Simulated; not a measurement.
The reference is Li in the bcc (W type) structure (space group Im-3m, No. 229; a = 3.4345 Å).

Modification: a hydrostatic pressure of 0.9 GPa.

Levels (PAW, earlier PAW set): PBEsol (420 eV, spin-orbit coupling left out); r2SCAN (500 eV, spin-orbit coupling left out).

The geometry is relaxed with PBEsol.

```
Item               Value
---------------  -------
PBEsol pressure  0.9 GPa
```

Predict the pressure from r2SCAN.

The pressure goes up by 0.6 GPa, from 0.9 GPa to 1.5 GPa.

Single points use the geometry relaxed with PBEsol. Their cutoffs differ, which shifts pressures a little. Load acts through the strain it causes; cell and atoms are relaxed under it. Whether these cells are dynamically stable was not tested.
